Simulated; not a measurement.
BeS, response to strain

Take BeS in the zinc blende structure (space group F-43m, No. 216; a = 4.876 Å) as the base. Axes: x, y, z lie along the cube axes.

Strains are applied to the cell and any free atomic positions relax; under biaxial strain the out-of-plane vector relaxes too.

Calculations: PBE (PAW, spin-orbit coupling left out).

| biaxial strain, plane normal [111], relaxed out of plane (%) | out-of-plane strain (%) |
|---|---|
| 0 | 0.00 |
| 0.42 | -0.16 |
| 0.83 | -0.31 |
| 1.25 | -0.46 |
| 1.67 | ? |
| 2.08 | -0.76 |
| 2.5 | -0.91 |

### Question
Fit ε⊥ = −νε + γε² (strains in %) to the rows shown and predict the withheld row.

### Answer
Least squares on the printed values gives ν = 0.38 (the biaxial Poisson response) and γ = 0.005 (largest residual 0.00 %); this predicts -0.61 %, and the run gives -0.61 %, in agreement.

Whether these cells are dynamically stable was not tested.
